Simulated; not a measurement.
## ZrO2: alloy series

Start from ZrO2 in the fluorite structure (space group Fm-3m, No. 225).

```
ZrO2
1.0
    0.00000     2.55794     2.55794
    2.55794     0.00000     2.55794
    2.55794     2.55794     0.00000
Zr O
1 2
Direct
  0.00000   0.00000   0.00000
  0.25000   0.25000   0.25000
  0.75000   0.75000   0.75000
```

The other end (x = 1) is HfO2 in the fluorite structure (space group Fm-3m, No. 225): 11.04 Å³/atom, gap 3.75 eV; this end may not be an ambient phase.

Hf replaces a fraction x of Zr; each row is one arrangement (x, atoms in the cell, starting space group or random), fully relaxed.

Level of theory: PBE, no spin-orbit coupling.

Candidates:
(a) x(Hf) = 0.333, 9 atoms, I4/mmm
(b) x(Hf) = 0.75, 12 atoms, I4/mmm
(c) x(Hf) = 0.75, 12 atoms, Pm-3m
(d) x(Hf) = 0.667, 9 atoms, P-3m1

Base values:

| Quantity | Value |
|---|---|
| Band gap | 3.32 eV |

**Question.** Order them by band gap, highest first.

**Answer.** (d) x(Hf) = 0.667, 9 atoms, P-3m1 (3.50 eV), (b) x(Hf) = 0.75, 12 atoms, I4/mmm (3.45 eV), (c) x(Hf) = 0.75, 12 atoms, Pm-3m (3.39 eV), (a) x(Hf) = 0.333, 9 atoms, I4/mmm (3.36 eV)

These are small ordered cells, not random alloys; other orderings at the same x differ. Spin-orbit coupling, missing from the scalar runs, can matter with Hf. Stability against distortions was not tested. This is not the structure that ZrO2 has at room temperature and ambient pressure. This is not the structure that HfO2 has at room temperature and ambient pressure.
